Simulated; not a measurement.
A structure of Cd(S,Se) alloy cell Cd2SSe (zinc blende start) off equilibrium:

```
CELL_PARAMETERS angstrom
     -0.00035     6.07824     6.07863
      6.07824    -0.00035     6.07863
      6.07789     6.07789     0.00000
ATOMIC_POSITIONS crystal
  Cd 0.00839 0.99143 0.99058
  Cd 0.99143 0.00839 0.50960
  Cd 0.00484 0.50484 0.00369
  Cd 0.99540 0.49540 0.49636
  Cd 0.50484 0.00484 0.98664
  Cd 0.49541 0.99540 0.51283
  Cd 0.49143 0.50839 0.99059
  Cd 0.50839 0.49143 0.50960
  Se 0.12380 0.12380 0.12619
  S  0.12604 0.12604 0.62396
  S  0.12501 0.62501 0.12707
  Se 0.12509 0.62508 0.62255
  Se 0.62508 0.12509 0.12728
  S  0.62501 0.12501 0.62292
  Se 0.62380 0.62380 0.12620
  S  0.62604 0.62604 0.62396
```

Computed with PBE (plane waves to 420 eV, PAW). Spin–orbit coupling is left out. Its k-point mesh 4×4×4, Fermi–Dirac width 0.01 eV.

Question: What forces act on the atoms (eV/Å, in the order given), and what is the pressure?

Answer: 
| atom | Fx | Fy | Fz |
|---|---|---|---|
| Cd1 | 0.214 | -0.014 | 0.001 |
| Cd2 | -0.214 | 0.014 | 0.001 |
| Cd3 | -0.124 | -0.124 | -0.111 |
| Cd4 | 0.107 | 0.107 | 0.091 |
| Cd5 | 0.124 | 0.124 | -0.111 |
| Cd6 | -0.107 | -0.107 | 0.091 |
| Cd7 | -0.014 | 0.214 | 0.001 |
| Cd8 | 0.014 | -0.214 | 0.001 |
| Se9 | 0.000 | 0.000 | 0.017 |
| S10 | 0.000 | 0.000 | -0.015 |
| S11 | -0.003 | -0.003 | 0.010 |
| Se12 | 0.027 | 0.027 | 0.006 |
| Se13 | -0.027 | -0.027 | 0.006 |
| S14 | 0.003 | 0.003 | 0.010 |
| Se15 | 0.000 | 0.000 | 0.017 |
| S16 | 0.000 | 0.000 | -0.015 |

Pressure: -0.44 GPa.
